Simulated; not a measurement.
Base system: ZrSe$_{2}$ in the fluorite structure (space group Fm-3m, No. 225; a = 6.5075 Å; a hypothetical phase, not in the database extracts checked).

All numbers come from PBEsol/PAW, no spin-orbit coupling.

Base values:

- Lattice parameter a = 12.297 bohr
- Band gap: none (valence and conduction bands overlap, so there is no band-edge electron mass)

Modification: every Se is replaced by O; the structure is relaxed again.

Tabulated Pauling electronegativity and covalent radius: Se 2.55, 1.20 Å; O 3.44, 0.66 Å.

What is the electron mass at the conduction band edge of the new compound, and how does the lattice parameter a change?

A gap of 3.33 eV opens. The electron mass (degenerate bands, along [100]) is 0.46, 2.0 mₑ (at Γ); the lattice parameter a shrinks by 2.7277 bohr to 9.570 bohr.

The masses belong to the bands next to the band gap of ZrO2. Masses are band curvatures over ±0.01 Å⁻¹ around the edge. Whether these cells are dynamically stable was not tested. All final runs are without spin polarisation. This is not the structure that ZrO2 has at room temperature and ambient pressure.
